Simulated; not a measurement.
Si on the Al site (broken-bond start) in corundum (start: the Al site; started 0.95 Å off site, one bond broken; 120-site cell, 2×2×2 Γ-centred sampling). These are PBE, PAW (plane waves to 420 eV) values and carry that method's errors. Total energies of the localised charge states, counted from that of charge +1, and their image corrections (point charge with alignment); the host's valence-band maximum lies at 7.358 eV on the cells' energy zero and its gap is 5.85 eV.

```csv
charge,moment (μB),E − E(first) (eV),correction (eV)
+1,not spin-polarised,0.000,0.193
0,1.0,13.549,0.000
−1,not spin-polarised,25.967,0.152
```

**Question.** Derive the transition levels above the valence-band maximum and say which of them are thermodynamic.

**Answer.** A level is the Fermi energy at which two charges have equal formation energy: ε(q/q′) = [E(q′) + corr(q′) − E(q) − corr(q)] / (q − q′) − E_VBM.
ε(+1/0) = [(13.549 + 0.000) − (0.000 + 0.193)] / 1 − 7.358 = 6.00 eV
ε(0/−1) = [(25.967 + 0.152) − (13.549 + 0.000)] / 1 − 7.358 = 5.21 eV
Charge 0 lies above the lower envelope where its neighbours cross, so the level that counts is ε(+1/−1) = [(25.967 + 0.152) − (0.000 + 0.193)] / 2 − 7.358 = 5.61 eV.
Thermodynamic levels at least 0.1 eV inside the gap: (+1/−1) at 5.61 eV. They hold to tenths of an eV in this cell. Only the charges listed were compared. The geometries come from one start. Flagged in the runs: a host whose relaxation on this sampling wasn't shown to rest, a strain field that reaches the edge of the cell.
